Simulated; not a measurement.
A run: GaAs in a β-tin-type structure (I-4m2 within 0.01 Å, metallic here), not its usual zinc blende, with a change (P = 0.3 GPa); PBEsol, spin-orbit coupling left out.

Input:

Input:
```yaml
crystal:
  lattice:
    - [-2.5424356942, 2.5428002125, 1.4145356825]
    - [2.5424356942, -2.5428002125, 1.4145356825]
    - [2.5424356942, 2.5428002125, -1.4145356825]
  atoms:
    - { symbol: Ga, position: [0.6520688914, 0.1520688914, 0.5] }
    - { symbol: As, position: [0.9024111086, 0.9024111086, 0] }
basis: { ecutwfc: 420, ecutrho_ratio: 4, xc_grid: 2, fft_grid_basis: typed }
kpoints: { mp_grid: { grid: [19, 19, 19] } }
hamiltonian:
  xc: pbesol
  dispersion: none
  pseudopotentials: { kind: paw }
scf: { occupations: { method: fermi_dirac, width: 0.05 } }
relax: { f_tol: 0.01, max_steps: 60, cell: { stress_tol: 0.02, p_target: 0.3 } }
output: { forces: true, stress: true }
checkpoint: { write: state.ck, write_every: 1000 }
```

Output (explanatory and most iteration lines left out):

```
Relaxation: its limit of steps is 60 (relax.max_steps)
Pseudopotential: Ga, paw, valence charge 13
Pseudopotential: As, paw, valence charge 15
Crystal: 2 atoms, lattice volume = 36.579 Å³
Basis set: ecut = 420 eV, 741 PW (Γ), exchange–correlation on 54×54×54 points (8 copies of the dense FFT grid, shifted against one another)
Bands: 18, of which v1, the nominal top of the filled ones, is band 14 counted from 1 (13 counted from 0)
Symmetry: 4 space group operations
Space group: Imm2 (ITA 44), of the structure as read, at distance tolerance 3.3e-5 Å
k-points: 1000 of 6859 (time reversal used)
Functional: x = pbesol(κ = 0.804, μ = 0.12345679012345678), c = pbesol(β = 0.046)
SCF iter   1: F=—  HF=-8556.289007 eV  |F-HF|=—  |Δ(HF+E_count)|=         —  Δρ=3.26e-3  dr2=3.50e-3  ethr=1.77e-3  ⟨swp⟩=5.6  Hψ=82163  notcnv=0
SCF iter   2: F=—  HF=-8556.287395 eV  |F-HF|=—  |Δ(HF+E_count)|=   1.61e-3  Δρ=1.91e-3  dr2=1.29e-3  ethr=1.25e-5  ⟨swp⟩=2.5  Hψ=40275  notcnv=0
SCF 1 converged in 7 iterations: F = -8556.287060 eV  dr2 = 1.07e-8
relax step   1: F+E_penalty+E_count = -8556.28706049 eV  Δ(F+E_penalty+E_count) = +0.000e0 eV  max|allowed force component| = 2.337e-4 eV/Å  Δτ_max = 0.0000 Å  P = -0.053 GPa  Ω = 36.579 Å³  (7 SCF iters, dr2 threshold 1.00e-7 eV, accepted)
[... steps on the carried basis left out ...]
relax step   4: F+E_penalty+E_count = -8556.28693558 eV  Δ(F+E_penalty+E_count) = +3.690e-5 eV  max|allowed force component| = 1.167e-4 eV/Å  Δτ_max = 0.0000 Å  P = +0.298 GPa  Ω = 36.416 Å³  stress off target by 7.42e-3 GPa  SCF on the basis re-selected at this cell (its energy is not comparable with the rows above)  (6 SCF iters)
SCF converged after 6 iterations
Free energy (F): -8556.286936 eV
Internal energy: -8556.280792 eV  (E = F + TS)
E sigma→0 (E₀):  -8556.283864 eV
Entropy (-TS):   -0.006144 eV (-3.072 meV/atom)
Fermi energy:    11.452260 eV
--- Forces (eV/Å), atoms counted from 1 ---
  atom   1  Ga     0.00000000     0.00000000     0.00011667
  atom   2  As     0.00000000     0.00000000    -0.00011668
--- Stress (GPa, compression-positive) ---
        0.292946       0.000000       0.000000
        0.000000       0.294209       0.000000
        0.000000       0.000000       0.307425
  P = ⅓ Tr σ = 0.2982 GPa (2.982 kbar)
--- Relaxed structure (3 steps of the walk, 3 accepted, 1 SCFs on fresh bases) ---
  cell:  # Å, volume = 36.4156 Å³
    - [-2.5390444574225857, 2.539445068579435, 1.4119476798217239]
    - [2.5390444574225857, -2.539445068579435, 1.4119476798217239]
    - [2.5390444574225857, 2.539445068579435, -1.4119476798217239]
  atoms:
    - { symbol: Ga, position: [0.652091693944022, 0.15209169394402203, 0.49999999999999994] }
    - { symbol: As, position: [0.9023883060559779, 0.9023883060559779, 8.898696270437374e-20] }
```

Relaxations can't break the symmetry they start with, and stability was not tested.
